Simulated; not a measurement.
Base system: GaN in the zinc blende structure (space group F-43m, No. 216).

```yaml
crystal:
  lattice:
    - [0.00000, 2.24904, 2.24904]
    - [2.24904, 0.00000, 2.24904]
    - [2.24904, 2.24904, 0.00000]
  atoms:
    - { symbol: Ga, position: [0.00000, 0.00000, 0.00000] }
    - { symbol: N, position: [0.25000, 0.25000, 0.25000] }
```

Cartesian axes are those of the cell as printed.

Level of theory: plane-wave PAW DFT at the PBEsol level (unnamed code 420 eV), no SOC.

Base values:

- Valence-band top at Γ = 0.00, 0.00, 0.00 eV
- Band gap = 1.70 eV

One thing is altered: a pure shear with ε_xy = ε_yx = 0.0029, atoms relaxed at fixed cell.

Problem. Predict the new valence-band top at Γ.

Solution. The valence-band top at Γ (three highest levels, from the VBM) becomes 0.00, -0.02, -0.04 eV (base: 0.00, 0.00, 0.00 eV).

Problem. What does the calculation give for the band gap after the change?

Solution. The band gap drops by 0.02 eV (1.70 eV → 1.68 eV).

The cells carry an imposed strain or load. No phonon test of stability was made. This is not the structure that GaN has at room temperature and ambient pressure.
